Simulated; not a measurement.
A periodic model of amorphous carbon (C64):

```xyz
64
Lattice="8.6728 0.1128 0.0889 0.1133 8.9997 0.0571 0.0889 0.0577 8.8574" Properties=species:S:1:pos:R:3 pbc="T T T"
C      8.5261     1.3370     4.1682
C      8.4762     7.3516     8.7927
C      5.4023     3.1372     1.5115
C      7.0414     6.9208     8.8323
C      3.3589     2.4606     3.9269
C      7.2049     7.0248     2.4327
C      6.4277     0.7245     8.6614
C      0.3246     4.4295     3.5838
C      4.2802     3.0524     4.9650
C      5.1517     4.7947     6.3010
C      7.6474     3.0487     0.9504
C      1.9422     6.4815     1.1132
C      6.8454     8.0278     3.4558
C      3.0416     4.9568     3.1308
C      2.9193     6.7885     0.1988
C      4.6047     2.0771     1.7480
C      0.3440     2.4717     0.8194
C      3.8663     7.4944     5.6691
C      7.8321     4.6527     4.3768
C      5.6897     6.1539     6.6887
C      3.6887     8.9519     5.7010
C      1.2232     3.3485     3.4558
C      6.3794     5.8902     8.0608
C      1.1445     8.5209     7.1766
C      6.5414     8.9571     1.2217
C      4.4423     4.4625     5.1239
C      0.7316     5.5775     2.8520
C      4.7753     0.6752     5.6910
C      7.2747     0.5066     6.2025
C      7.1702     5.5848     4.8844
C      2.3335     0.5697     5.3827
C      6.6265     7.5706     1.1878
C      5.2820     2.5104     7.1421
C      6.5098     7.8893     4.8011
C      8.1155     2.1861     1.9057
C      8.4814     0.5756     5.3937
C      8.6821     8.4925     7.9793
C      2.0401     5.7516     2.3671
C      3.9033     5.4537     4.1316
C      4.1680     1.7262     0.3549
C      7.6827     1.3230     2.9927
C      1.0820     0.1297     5.9013
C      6.3955     3.7023     0.7538
C      2.8302     2.0572     0.1592
C      6.1682     9.1122     5.6012
C      1.6282     2.3373     0.3647
C      3.7365     7.9026     3.3497
C      6.1503     4.5901     8.4150
C      6.8001     0.2935     2.6001
C      3.7520     0.1082     2.9433
C      6.5345     6.6128     5.4891
C      4.7753     2.1343     5.9094
C      2.5823     3.6033     3.2930
C      2.2386     1.6680     4.5592
C      3.8837     6.9147     4.3533
C      3.9559     1.4743     2.8728
C      3.7441     7.0321     8.0659
C      5.3402     1.5582     8.2992
C      8.4466     6.4140     2.1727
C      1.0164     2.0466     4.0262
C      0.5011     6.6609     0.8626
C      7.3911     0.3460     7.6437
C      4.4066     6.9512     6.8709
C      5.4798     3.8871     7.3207
```

The numbers are results of PBE-D3(BJ), scalar-relativistic without spin-orbit coupling (plane waves to 420 eV, PAW), not measurements. In the spin-polarised cell the level spacing at the Fermi energy can part levels of unlike spin.

The cell was made by melting and quenching with the CHGNet potential and then relaxed with DFT. The hot cell started wider than the set density and was brought back towards it in steps. It is the lowest in DFT energy of 2 quenches. It is a model cell: composition and starting density were chosen by hand, and all elements were melted together. The geometry includes D3(BJ) dispersion. A short ab initio anneal came between quench and relaxation. Its density started from a set value of 1.83 and ended at 1.85 g/cm³. The quench (nominally 2100 K/ps over its main leg) was far faster than any real one, so the model tends to hold more defects than a real film. Values belong to this one cell and scatter from quench to quench. Volume and shape were free in the relaxation. On a 2×2×2 Γ-centred mesh force components of up to 0.47 eV/Å stay, since the relaxation ran on one k-point at (1/4, 1/4, 1/4).

Bonds are counted up to C-C 1.72 Å.

Give the coordination numbers, mean bond lengths and angles.


```json
{
  "Mean coordination of C": "2.88 (10 with 2, 52 with 3, 2 with 4)",
  "Mean C-C bond": "1.430 Å (spread 0.063 Å, 92 counted)",
  "Bond angle at C": "mean 120.7°, spread 15.8°"
}
```

Which atoms depart from the most common coordination of their element?

C3 has 2 (C16 1.35 Å, C43 1.37 Å); C5 has 4 (C9 1.51 Å, C54 1.51 Å, C53 1.52 Å, C56 1.56 Å); C15 has 2 (C57 1.25 Å, C12 1.37 Å); C19 has 2 (C30 1.25 Å, C8 1.37 Å); C20 has 4 (C10 1.51 Å, C63 1.52 Å, C51 1.54 Å, C23 1.56 Å); C24 has 2 (C37 1.35 Å, C42 1.36 Å); C30 has 2 (C19 1.25 Å, C51 1.35 Å); C44 has 2 (C46 1.25 Å, C40 1.39 Å); C46 has 2 (C44 1.25 Å, C17 1.37 Å); C47 has 2 (C50 1.26 Å, C55 1.42 Å); C50 has 2 (C47 1.26 Å, C56 1.38 Å); C57 has 2 (C15 1.25 Å, C63 1.37 Å).
